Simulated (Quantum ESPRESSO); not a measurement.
Checking a run of Quantum ESPRESSO on SrNi₂B₂ (Pnnm, 20 atoms in the cell). The aim is a self-consistent single point with DFT, LDA (PZ), plane waves, PSlibrary ultrasoft (LDA) pseudopotentials.

Cell that was meant: a = 6.2818 Å, b = 13.3848 Å, c = 3.2497 Å, α = 90.00°, β = 90.00°, γ = 90.00°.

Part of the input:

```fortran
Ni    58.6934  Ni.pz-n-rrkjus_psl.1.0.0.UPF
B     10.8100  B.pz-n-rrkjus_psl.1.0.0.UPF
ATOMIC_POSITIONS {crystal}
Sr    0.64100000    0.39800000    0.50000000
Sr    0.35900000    0.60200000    0.50000000
Sr    0.14100000    0.10200000    0.00000000
Sr    0.85900000    0.89800000    0.00000000
Ni    0.69400000    0.13000000    0.50000000
Ni    0.30600000    0.87000000    0.50000000
Ni    0.19400000    0.37000000    0.00000000
Ni    0.80600000    0.63000000    0.00000000
Ni    0.62400000    0.75800000    0.50000000
Ni    0.37600000    0.24200000    0.50000000
Ni    0.12400000    0.74200000    0.00000000
Ni    0.87600000    0.25800000    0.00000000
B     0.07200000    0.44600000    0.50000000
B     0.92800000    0.55400000    0.50000000
B     0.57200000    0.05400000    0.00000000
B     0.42800000    0.94600000    0.00000000
B     0.06100000    0.31000000    0.50000000
B     0.93900000    0.69000000    0.50000000
B     0.56100000    0.19000000    0.00000000
B     0.43900000    0.81000000    0.00000000
K_POINTS {automatic}
3 2 6  0 0 0
CELL_PARAMETERS {alat}
```

Log, with long lists cut:

```
     file Ni.pz-n-rrkjus_psl.1.0.0.UPF: wavefunction(s)  3D renormalized
   [... lines left out ...]
        k(   14) = (   0.3333333  -0.2346613   0.3221698), wk =   0.2222222
        k(   15) = (   0.3333333  -0.2346613   0.6443397), wk =   0.2222222
        k(   16) = (   0.3333333  -0.2346613  -0.9665095), wk =   0.1111111

     Dense  grid:   203893 G-vectors     FFT dimensions: (  72, 160,  40)

     Smooth grid:    88103 G-vectors     FFT dimensions: (  54, 120,  30)

     Initial potential from superposition of free atoms

     starting charge     143.9709, renormalised to     144.0000
     Self-consistent Calculation

     iteration #  1     ecut=    50.00 Ry     beta= 0.30

     total energy              =   -1131.73815902 Ry
     estimated scf accuracy    <       3.55302569 Ry

     iteration #  2     ecut=    50.00 Ry     beta= 0.30

     total energy              =   -1131.03504341 Ry
     estimated scf accuracy    <      18.94266000 Ry

     iteration #  3     ecut=    50.00 Ry     beta= 0.30

     total energy              =   -1132.65632101 Ry
     estimated scf accuracy    <       2.53454942 Ry

   [... 14 blocks of this kind left out ...]

     iteration # 18     ecut=    50.00 Ry     beta= 0.30

     total energy              =   -1132.89010566 Ry
     estimated scf accuracy    <          1.3E-11 Ry

     iteration # 19     ecut=    50.00 Ry     beta= 0.30
     End of self-consistent calculation

     the Fermi energy is    10.2691 ev

!    total energy              =   -1132.89010566 Ry
     estimated scf accuracy    <          2.7E-12 Ry
     smearing contrib. (-TS)   =       0.00016009 Ry
     internal energy E=F+TS    =   -1132.89026575 Ry

     convergence has been achieved in  19 iterations

     Forces acting on atoms (cartesian axes, Ry/au):

     atom    1 type  1   force =     0.00065089   -0.01035123   -0.00000000
     atom    2 type  1   force =    -0.00065089    0.01035123   -0.00000000
     atom    3 type  1   force =     0.00065089    0.01035123    0.00000000
     atom    4 type  1   force =    -0.00065089   -0.01035123    0.00000000
   [... lines left out ...]

     Total force =     0.044946     Total SCF correction =     0.000004

          total   stress  (Ry/bohr**3)                   (kbar)     P=      -81.63
  -0.00056493   0.00000000   0.00000000          -83.10        0.00        0.00
   0.00000000  -0.00049897   0.00000000            0.00      -73.40        0.00
   0.00000000   0.00000000  -0.00060084            0.00        0.00      -88.39

   JOB DONE.
```

Q: Can these results be used? Check the input.

A: The run is not sound. The fault is the precision of the structure: the positions are typed to only 3 decimals. Here the rounding keeps the symmetry (8 operations and 16 k-points, as with the sound input), but it shifts the atoms slightly, which changes the forces and stress. To fix it, type the positions with all their known decimals (five in the sound input). The run converged in 19 iterations without an error; against the sound input the free energy hardly moves (within 1 meV/atom), the pressure moves little (-8.20 to -8.16 GPa) and the largest force goes from 0.452 to 0.470 eV/Å. The full log also holds: “c_bands:  2 eigenvalues not converged”.

On the sound input: the starting cell comes from a database of computed structures (which also holds hypothetical and non-ambient phases and stackings), without a prior relaxation at this level. Spin polarisation is off. With a pressure of about -8 GPa the cell is away from its equilibrium volume at this level. Without a gap this mesh is coarse (it stands for a supercell whose shortest vector is 19 Å).
